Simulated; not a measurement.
(ZnTe)2/(CdTe)4 zinc blende (001) superlattice on ZnTe, space group P-4m2.

```yaml
crystal:
  lattice:
    - [4.36992, 0.00000, 0.00000]
    - [0.00000, 4.36992, 0.00000]
    - [0.00000, 0.00000, 20.50833]
  atoms:
    - { symbol: Zn, position: [0.00000, 0.00000, 0.00169] }
    - { symbol: Te, position: [0.50000, 0.00000, 0.07711] }
    - { symbol: Zn, position: [0.50000, 0.50000, 0.15253] }
    - { symbol: Te, position: [0.00000, 0.50000, 0.22735] }
    - { symbol: Cd, position: [0.00000, 0.00000, 0.31514] }
    - { symbol: Te, position: [0.50000, 0.00000, 0.40241] }
    - { symbol: Cd, position: [0.50000, 0.50000, 0.48975] }
    - { symbol: Te, position: [0.00000, 0.50000, 0.57711] }
    - { symbol: Cd, position: [0.00000, 0.00000, 0.66447] }
    - { symbol: Te, position: [0.50000, 0.00000, 0.75181] }
    - { symbol: Cd, position: [0.50000, 0.50000, 0.83909] }
    - { symbol: Te, position: [0.00000, 0.50000, 0.92688] }
```

All values below come from PBE (plane waves to 420 eV, PAW). No spin–orbit coupling; with elements this heavy it can move edges by tenths of an eV. Its k-point mesh 6×6×1, Fermi–Dirac width 0.01 eV.

Q: List the levels next to the gap at Γ of this cell's own (folded) zone, from the top of the valence band (the table ends after a fixed count of bands, which can cut a degenerate set).

A: 
```json
[
 {"band": "v4", "E − E_v (eV)": "-0.498"},
 {"band": "v3", "E − E_v (eV)": "-0.446"},
 {"band": "v2", "E − E_v (eV)": "0.000"},
 {"band": "v1", "E − E_v (eV)": "0.000"},
 {"band": "c1", "E − E_v (eV)": "0.623"},
 {"band": "c2", "E − E_v (eV)": "2.248"},
 {"band": "c3", "E − E_v (eV)": "2.272"},
 {"band": "c4", "E − E_v (eV)": "2.515"}
]
```
